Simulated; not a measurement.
Seebeck coefficient (μV/K, mean over directions) of p-type GaAs (F-43m) against carrier density, HSE06 with spin-orbit coupling, rigid bands. Computed gap 1.28 eV; densities at which minority carriers matter at this gap, or further valleys turn the trend, are left out. Conductivity mass 0.39 mₑ (harmonic mean over directions), N_v = 1.2e19 cm⁻³ at 300 K.

```json
[
 {"hole density": "1e16 cm⁻³", "300 K": "826", "500 K": "906"},
 {"hole density": "1e17 cm⁻³", "300 K": "628", "500 K": "708"},
 {"hole density": "1e18 cm⁻³", "300 K": "430", "500 K": "510"},
 {"hole density": "3e18 cm⁻³", "300 K": "337", "500 K": "416"},
 {"hole density": "1e19 cm⁻³", "300 K": "239", "500 K": "315"},
 {"hole density": "3e19 cm⁻³", "300 K": "160", "500 K": "229"},
 {"hole density": "1e20 cm⁻³", "300 K": "[?]", "500 K": "148"},
 {"hole density": "3e20 cm⁻³", "300 K": "59", "500 K": "96"},
 {"hole density": "1e21 cm⁻³", "300 K": "[?]", "500 K": "[?]"}
]
```

Task: Complete the blanks.

Result: 
- 1e20 cm⁻³, 300 K: 94
- 1e21 cm⁻³, 300 K: 36
- 1e21 cm⁻³, 500 K: 59

Rigid bands with a gap fixed in temperature, one relaxation time for all states, no polarons or phonon drag, and whether or not such doping can be reached. Geometry: cell and atoms relaxed with PBEsol.
